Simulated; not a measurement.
The reference is Cd in the hcp (Mg type) structure (space group P6_3/mmc, No. 194; relaxed with 0.1 eV smearing).

```
CELL_PARAMETERS angstrom
      3.02943     0.00000     0.00000
     -1.51472     2.62357     0.00000
      0.00000     0.00000     5.75892
ATOMIC_POSITIONS crystal
  Cd 0.66667 0.33333 0.75000
  Cd 0.33333 0.66667 0.25000
```

Cartesian axes are those of the cell as printed.

All numbers come from Kohn–Sham DFT with the PBE functional, run with PAW and 420 eV plane waves, without spin-orbit coupling.

It is then changed as follows: a pure shear with ε_xz = ε_zx = 0.0057; the atoms relax in the strained cell.

Task: How does this affect the stress and energy relative to the base?

Result: The stress (xx, yy, zz, yz, xz, xy; compression positive) is (0.0, 0.0, 0.0, 0.0, -0.1, 0.0) GPa; the energy hardly moves.

Stability against distortions was not tested.
